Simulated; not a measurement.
Results of r²SCAN (plane waves, PAW) for antifluorite Li2Se.

Run with plane-wave cutoff 600 eV, 10×10×10 k mesh, scalar-relativistic PAW data made under PBE.

Computed at the level's own relaxed cell.

Problem. Estimate the elastic constant C12, Young modulus, elastic constant C44 and elastic constant C11 that the calculation returns.

Solution. 
* **elastic constant C12**: 17.6 GPa
* **Young modulus**: 67.3 GPa
* **elastic constant C44**: 29.9 GPa
* **elastic constant C11**: 70.5 GPa

Elastic constants are with the ions relaxed.

Static lattice: no zero-point or thermal effects.
